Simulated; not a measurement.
For Sc (P6₂22, No. 180, 6 atoms in the cell; start mp-601273; another form than the element's usual one), LDA (plane waves, PAW) gives:

| Quantity | Value |
|---|---|
| equilibrium lattice constant a | 3.145 Å |
| lattice parameter c | 15.724 Å |
| bulk modulus B0 | 56.4 GPa |
| cohesive energy | 4.77 eV/atom |

Q: What does r²SCAN (plane waves, PAW) give for the same quantities?

A: 
- lattice constant a: 3.260 Å (increases by 3.7 %)
- lattice parameter c: 16.280 Å (grows by 3.5 %)
- bulk modulus: 52.3 GPa (shrinks by 7.3 %)
- cohesive energy: 3.86 eV/atom (shrinks by 0.91 eV/atom)

Changes are worked out from the printed values.

Unless a cell is named, each level is at its own relaxed cell (LDA 22.45, r²SCAN 24.98 Å³/atom).

The crystal itself was run without spin with LDA, r²SCAN; a magnetic state was not tried in these runs.

Caveats: the bulk modulus is −V dP/dV from two relaxed cells at ±2 % in volume (LDA, r²SCAN); the relaxation could not lower the start's symmetry, so the cell can be a saddle point above a distorted one (LDA, r²SCAN). The program's density-functional and Hartree–Fock values are scalar-relativistic unless marked +SOC, with PAW data made under PBE.

A start named mp-… is a Materials Project structure, which need not be a measured phase.
